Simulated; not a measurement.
A self-consistent single point of ZnGeP2 (I-42d, 8 atoms in the cell) with the unnamed code.

Method of the run: HSE06, default PAW files made with PBE (plane waves; the unnamed code).

```
CELL_PARAMETERS angstrom
     -2.73403     2.73403     5.38998
      2.73403    -2.73403     5.38998
      2.73403     2.73403    -5.38998
ATOMIC_POSITIONS crystal
  Zn 0.75000 0.25000 0.50000
  Zn 0.00000 0.00000 0.00000
  Ge 0.25000 0.75000 0.50000
  Ge 0.50000 0.50000 0.00000
  P  0.12956 0.62500 0.00456
  P  0.37500 0.37956 0.50456
  P  0.62044 0.12500 0.99544
  P  0.87500 0.87044 0.49544
```

Reference input (self-consistent single point, DFT, HSE06, plane waves, default PAW files made with PBE): basis.ecutwfc = 420 eV; kpoints.mp_grid.grid = 3 3 3; hamiltonian.xc = hse06; hamiltonian.pseudopotentials = {kind: paw} (the program's default PAW files); scf.occupations.method = fixed. This run's input differs from it in these lines:

```diff
@@ -24,2 +24,3 @@
   occupations: { method: fixed }
+  exx: { singularity: regularized }
 output:
```

Output (repeated stretches shortened):

```
   [... inner SCF lines left out ...]
SCF 1 stopped early in 3 iterations: F = -18252.516969 eV  dr2 = 4.34e-5
Functional: x = pbe(κ = 0.804, μ = 0.2195149727645171) + 0.25 (exact − pbe) at short range (hse, ω = 0.20786987370883472 Å⁻¹), c = pbe(β = 0.06672455060314922); HSE06 as pw.x's `hse` composes it (authors' and Libxc's form: `xc: wpbeh`)
Exchange kernel: α = 0.2500, screened, ω = 0.2079 Å⁻¹, Gygi–Baldereschi correction, v(0) = 1046.9059 eV·Å³, q-mesh 3×3×3, nearest image of the exchange supercell L = 16.40 Å, pair-density grid 24×24×24, without the augmentation charges, whose [...]
SCF 2 stopped early in 6 iterations: F = -18256.289052 eV  dr2 = 1.19e-5
hybrid outer 1: dexx = +3.868e-2 eV, tail = 1.65e-4 eV
Exchange kernel: α = 0.2500, screened, ω = 0.2079 Å⁻¹, Gygi–Baldereschi correction, v(0) = 1046.9059 eV·Å³, q-mesh 3×3×3, nearest image of the exchange supercell L = 16.40 Å, pair-density grid 24×24×24, without the augmentation charges, whose [...]
SCF 3 converged in 6 iterations: F = -18256.288531 eV  dr2 = 9.74e-10
hybrid outer 2: dexx = +3.885e-6 eV, tail = 6.26e-8 eV, Δε = 7.36e-3 eV (about 1.97e-4 eV left of the loop's levels), ΔF = 5.56e-3 eV/Å (tail 7.09e-4)
hybrid SCF converged: 2 outer / 12 inner (+3 warm-up), last move |dexx| = 3.89e-6 eV, tail = 6.26e-8 eV
Stability not checked (fock_operator)
Free energy (F): -18256.288531 eV
Frozen-core exchange: fock
Internal energy: -18256.288531 eV  (E = F + TS)
E sigma→0 (E₀):  -18256.288531 eV
Fermi energy:    6.803392 eV
--- Forces (eV/Å), atoms counted from 1 ---
  atom   1  Zn     0.00000000    -0.00000000     0.00000000
  atom   2  Zn     0.00000000     0.00000000    -0.00000000
  atom   3  Ge     0.00000000    -0.00000000    -0.00000000
  atom   4  Ge     0.00000000     0.00000000    -0.00000000
   [... lines left out ...]
  atom   8  P     -0.20095757     0.00000000     0.00000000
--- Stress (GPa, compression-positive) ---
       -0.143178       0.000000       0.000000
        0.000000      -0.143178      -0.000000
        0.000000      -0.000000      -0.438948
  P = ⅓ Tr σ = -0.2418 GPa (-2.418 kbar)
  The stress holds the Pulay correction. Without it, at fixed plane waves, as pw.x and ABINIT print it: P = -0.3095 GPa
```

The run converged, with 15 iterations in all over 3 SCF loops. Against the reference run the pressure stays at -0.24 GPa, the largest force stays at 0.201 eV/Å and the gap on the mesh stays at 2.079 eV.

The starting cell comes from a database of computed structures (which also holds hypothetical and non-ambient phases and stackings), without a prior relaxation at this level. Its lattice was rescaled by a random factor within 2.5 % of one. The unnamed code's pressure includes its estimate of the finite-basis (Pulay) stress.

Cost on one core of a shared machine: roughly 2 min.

Keys are those of the unnamed code.
